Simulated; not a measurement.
**Input and output of a self-consistent single point for Zn (P-3m1, 2 atoms in the cell) (unnamed code)**

Computed with PBE (plane waves, PAW; the unnamed code).

This input was run:

Unnamed-code input:
```yaml
crystal:
  lattice:
    - [1.336650, -2.315146, 0.000000]
    - [1.336650, 2.315146, 0.000000]
    - [0.000000, 0.000000, 4.974750]
  atoms:
    - { symbol: Zn, position: [0.333333, 0.666667, 0.260051] }
    - { symbol: Zn, position: [0.666667, 0.333333, 0.750000] }
basis:
  ecutwfc: 30.9 Ry
kpoints:
  mp_grid:
    grid: [14, 14, 7]
hamiltonian:
  xc: pbe
  pseudopotentials:
    kind: paw
scf:
  occupations:
    method: gaussian
    width: 0.0073 Ry
output:
  forces: true
  eigenvalues: true
  stress: true
```

The program printed (abridged):

```
WARN the atoms were moved onto the symmetric positions of the space group found under crystal.symmetry.tolerance 1.0e-5 (fractional …
WARN dft: RAYON_NUM_THREADS=1 ignored (pool sized by the plan → 1); use --threads N
Pseudopotentials: kind: paw
Pseudopotential: Zn, paw, valence charge 12
Crystal: 2 atoms, lattice volume = 30.789 Å³
Basis set: ecut = 420.4159175005146 eV, 647 PW (Γ), exchange–correlation on 36×36×72 points (8 copies of the dense FFT grid, shifted against one another)
Bands: 16, of which v1, the nominal top of the filled ones, is band 12 counted from 1 (11 counted from 0)
Symmetry: 12 space group operations
Space group: P-3m1 (ITA 164), of the structure as read, at distance tolerance 3.1e-5 Å
k-points: 144 of 1372
Initial density: superposition of atomic densities (neutral atoms: chi_scale 0, normalization atom), corrected by the library's trained network
Initial wavefunctions: pseudopotential atomic-orbital guess
Eigensolver: davidson
Functional: x = pbe(κ = 0.804, μ = 0.2195149727645171), c = pbe(β = 0.06672455060314922)
SCF iter   1: F=—  HF=-6638.047666 eV  |F-HF|=—  |Δ(HF+E_count)|=         —  Δρ=1.28e-3  dr2=3.43e-4  ethr=1.77e-3  ⟨swp⟩=5.0  Hψ=11370  notcnv=0
all-band conjugate gradients solve this SCF's bands
preconditioner: auto → none
SCF iter   2: F=—  HF=-6638.047755 eV  |F-HF|=—  |Δ(HF+E_count)|=   8.94e-5  Δρ=7.91e-4  dr2=1.54e-4  ethr=1.43e-6  ⟨swp⟩=2.1  Hψ=5221  notcnv=0
SCF iter   3: F=—  HF=-6638.047740 eV  |F-HF|=—  |Δ(HF+E_count)|=   1.45e-5  Δρ=3.87e-4  dr2=2.89e-5  ethr=6.41e-7  ⟨swp⟩=2.0  Hψ=3939  notcnv=0
SCF iter   4: F=—  HF=-6638.047747 eV  |F-HF|=—  |Δ(HF+E_count)|=   6.90e-6  Δρ=1.78e-4  dr2=5.66e-6  ethr=1.20e-7  ⟨swp⟩=2.0  Hψ=3390  notcnv=0
SCF iter   5: F=—  HF=-6638.047747 eV  |F-HF|=—  |Δ(HF+E_count)|=   3.33e-7  Δρ=3.77e-5  dr2=2.75e-7  ethr=2.36e-8  ⟨swp⟩=2.2  Hψ=3919  notcnv=0
SCF iter   6: F=-6638.047747 eV  HF=-6638.047747 eV  |F-HF|=4.13e-8  |Δ(HF+E_count)|=   5.77e-8  Δρ=7.30e-6  dr2=4.64e-8  ethr=4.17e-10  ⟨swp⟩=6.1  Hψ=11486  notcnv=0
SCF 1 converged in 6 iterations: F = -6638.047747 eV  dr2 = 4.64e-8
SCF converged after 6 iterations
Free energy (F): -6638.047747 eV
Harris-Foulkes:  -6638.047747 eV  (|F-HF|=4.13e-8)
Internal energy: -6638.044481 eV  (E = F + TS)
E sigma→0 (E₀):  -6638.046114 eV
Entropy (-TS):   -0.003266 eV (-1.633 meV/atom)
Fermi energy:    10.833721 eV
--- Per-component energies (eV) ---
  E_band       = 93.824312
  E_kinetic    = 261.703297
  E_local      = -3091.878239  (includes V_loc(G=0)·N_el)
  E_nonlocal   = 1221.196031
  E_hartree    = 1295.776277
  E_xc         = -275.254861
  E_vxc        = -105.002939  (∫ρ·V_xc dr)
  E_paw        = -3649.742736  (= ΣΔE_a)
  E_vpaw       = -783.741742  (= ΣTr[D̂ρ^β])
  E_aug_tail   = -0.000737  (compensation charges beyond the density's cutoff)
  E_ewald      = -2399.843512
  E_smearing   = -0.003266  (= −TS)
  E_closure    = 0.000000  (closes the sum)
  Σ components = -6638.047747   (vs F -6638.047747, Δ=0.00e0)
--- Forces (eV/Å), atoms counted from 1 ---
  atom   1  Zn    -0.00000000     0.00000000    -0.10469840
  atom   2  Zn     0.00000000    -0.00000000     0.10469840
  max |Σ_I F_I| component: 1.39e-17 eV/Å
--- Stress (GPa, compression-positive) ---
       -0.784468       0.000000      -0.000000
       -0.000000      -0.784468      -0.000000
       -0.000000       0.000000      -1.640063
  P = ⅓ Tr σ = -1.0697 GPa (-10.697 kbar)
  The stress holds the Pulay correction. Without it, at fixed plane waves, as pw.x and ABINIT print it: P = -1.1738 GPa
--- Band table (eV; the first three rows and the last of 144) ---
  k-point 0: bands = ["0.5524", "2.3239", "3.0104", "3.2372", "3.2372", "3.2856", "3.2856", "3.6093", "3.6093", "3.8122", "3.8122", "7.2835", "7.7965", "24.2264", "27.7639", "28.1029"]
  k-point 1: bands = ["0.6734", "2.3114", "3.0136", "3.2358", "3.2358", "3.2804", "3.2804", "3.6230", "3.6230", "3.8053", "3.8053", "5.8498", "9.4972", "22.3274", "28.2240", "28.2240"]
  k-point 2: bands = ["1.0223", "2.2473", "3.0382", "3.2346", "3.2346", "3.2670", "3.2670", "3.6584", "3.6584", "3.7847", "3.7847", "4.5002", "11.6698", "19.4840", "28.5714", "28.5714"]
  k-point 143: bands = ["2.9356", "2.9718", "3.0553", "3.1079", "3.2403", "3.3036", "3.4594", "3.4976", "3.7935", "3.8117", "11.1691", "11.2441", "12.3863", "12.5518", "13.5916", "14.4255"]
```

The run converged in 6 iterations.

The starting cell has typed, rounded lattice constants, without a prior relaxation at this level. Its lattice was rescaled by up to half a per cent. One atom was moved a little off its site on purpose. The unnamed code's pressure includes its estimate of the finite-basis (Pulay) stress.
